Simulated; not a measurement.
Start of a relaxation of 4H silicon carbide (0 0 1) on wurtzite GaN (1 0 0) (film strained to the substrate, started from cuts of the bulks and a machine-learned relaxation; slabs Ga10N10 and Si16C16, which can lie off the formulas), prepared with a machine-learned potential:

```
CELL_PARAMETERS angstrom
      5.24310     0.00000    -0.04755
      0.00000     3.21848     0.05028
     -2.06226     1.07928    34.03920
ATOMIC_POSITIONS crystal
  Ga 0.49089 0.61445 0.05478
  Ga 0.97866 0.10209 0.03064
  N  0.86756 0.59166 0.05810
  N  0.35907 0.13910 0.02588
  Ga 0.53688 0.03870 0.13797
  Ga 0.02626 0.55228 0.11278
  N  0.91291 0.03782 0.13895
  N  0.39834 0.55649 0.10982
  Ga 0.57896 0.47749 0.21965
  Ga 0.06589 0.99477 0.19379
  N  0.95504 0.48024 0.22092
  N  0.44046 0.99336 0.19236
  Ga 0.62071 0.91660 0.30076
  Ga 0.10788 0.44609 0.27533
  N  0.99691 0.93297 0.30363
  N  0.48210 0.43287 0.27426
  Ga 0.65261 0.30387 0.38367
  Ga 0.14934 0.91049 0.35800
  N  0.03875 0.41834 0.38652
  N  0.51780 0.83726 0.35457
  Si 0.15163 0.45659 0.52760
  Si 0.64646 0.96744 0.52813
  Si 0.22223 0.38179 0.67539
  Si 0.72274 0.88213 0.67548
  Si 0.03100 0.92234 0.60148
  Si 0.53089 0.42405 0.60185
  Si 0.27676 0.98804 0.45250
  Si 0.78008 0.53271 0.45636
  C  0.18264 0.43152 0.58319
  C  0.68080 0.93327 0.58364
  C  0.10068 0.48666 0.43113
  C  0.61262 0.04449 0.43744
  C  0.05509 0.89122 0.65717
  C  0.55504 0.39160 0.65742
  C  0.29676 0.96623 0.50818
  C  0.80156 0.47851 0.51080
  Si 0.28332 0.30403 0.82302
  Si 0.78314 0.80449 0.82288
  Si 0.35991 0.21112 0.97175
  Si 0.86606 0.73120 0.96655
  Si 0.16672 0.76370 0.89639
  Si 0.66481 0.26569 0.89632
  Si 0.40782 0.84339 0.74924
  Si 0.90798 0.34349 0.74926
  C  0.31684 0.27329 0.87908
  C  0.81660 0.77484 0.87898
  C  0.24032 0.35261 0.73112
  C  0.74053 0.85269 0.73120
  C  0.20166 0.72382 0.95335
  C  0.69007 0.23446 0.95388
  C  0.43388 0.81321 0.80500
  C  0.93406 0.31356 0.80499
```

Level of theory: PBE (plane waves to 420 eV, PAW). Scalar-relativistic, without spin–orbit coupling; the runs are not spin-polarised. Its k-point mesh 5×7×1, Fermi–Dirac width 0.05 eV.

Held fixed: cell quantities a, b, gamma; free forces relaxed under 0.04 eV/Å.

Q: What does it relax into, and how much energy is released?

A: The energy falls by 0.831 eV, and the end has space group P1.

```
CELL_PARAMETERS angstrom
      5.24306     0.00007    -0.05185
      0.00005     3.21840     0.05526
     -2.08732     1.12699    34.35345
ATOMIC_POSITIONS crystal
  Ga 0.50621 0.56341 0.05519
  Ga 0.98018 0.00288 0.03240
  N  0.88162 0.49046 0.06184
  N  0.36846 0.10545 0.02489
  Ga 0.54540 0.99863 0.13811
  Ga 0.03294 0.49427 0.11436
  N  0.92265 0.98145 0.14139
  N  0.40771 0.51786 0.11018
  Ga 0.58299 0.44698 0.21987
  Ga 0.07139 0.96121 0.19498
  N  0.96075 0.44825 0.22229
  N  0.44704 0.96319 0.19264
  Ga 0.61983 0.89103 0.30092
  Ga 0.10985 0.42588 0.27633
  N  0.99832 0.91624 0.30427
  N  0.48466 0.40801 0.27391
  Ga 0.65238 0.29300 0.38248
  Ga 0.15103 0.90078 0.35859
  N  0.03553 0.41700 0.38831
  N  0.51966 0.81998 0.35403
  Si 0.14474 0.48002 0.52763
  Si 0.64251 0.98933 0.52771
  Si 0.22168 0.40502 0.67493
  Si 0.72187 0.90574 0.67497
  Si 0.02161 0.94362 0.60118
  Si 0.52191 0.44565 0.60149
  Si 0.27643 0.01236 0.45228
  Si 0.77501 0.54401 0.45581
  C  0.17570 0.45233 0.58297
  C  0.67336 0.95655 0.58308
  C  0.09762 0.50185 0.43308
  C  0.60952 0.06316 0.43773
  C  0.05231 0.91449 0.65677
  C  0.55253 0.41555 0.65697
  C  0.29414 0.98556 0.50858
  C  0.79835 0.50258 0.51069
  Si 0.27981 0.32491 0.82209
  Si 0.78075 0.82890 0.82237
  Si 0.36280 0.21601 0.97164
  Si 0.86187 0.78078 0.96813
  Si 0.16114 0.77926 0.89607
  Si 0.65529 0.29696 0.89573
  Si 0.41237 0.86549 0.74860
  Si 0.91194 0.36662 0.74861
  C  0.30978 0.29213 0.87728
  C  0.81205 0.80305 0.87792
  C  0.24230 0.37537 0.73030
  C  0.74256 0.87625 0.73029
  C  0.19659 0.73606 0.95184
  C  0.68481 0.28246 0.95115
  C  0.43327 0.83514 0.80416
  C  0.93254 0.33797 0.80413
```
